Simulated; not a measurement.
Surface energy of the (332) surface of fcc La in its 1x1 cell, outermost plane spacing 0.56 Å in the ideal cut, worked from total energies, which count from the potentials' own zero.

The numbers are results of PBE (plane waves to 420 eV, PAW), not measurements.

Model: 19-atom slab, 10.1 Å thick at the start (thin: gaps and levels are the slab's own), 10x3x1 mesh, Fermi-Dirac 0.1 eV, dipole correction, all atoms relaxed; held to the start's symmetry, so lower structures may exist; no spin, no spin-orbit, no U.

```
quantity                                              value
------------------------------------------  ---------------
slab, La19                                  -118745.6277 eV
bulk cell, La, on the slab's in-plane mesh    -6250.0916 eV
area of one face                                  65.509 Å²
```

Task: What surface energy follows, as the mean over the slab's two faces?

Result: the slab holds N = 19 bulk cells, so E(slab) − N·E(bulk) = 6.113 eV. Divided by 2A = 131.02 Å² this is 46.7 meV/Å², and with 1 eV/Å² = 16.02 J/m², γ = 0.75 J/m².
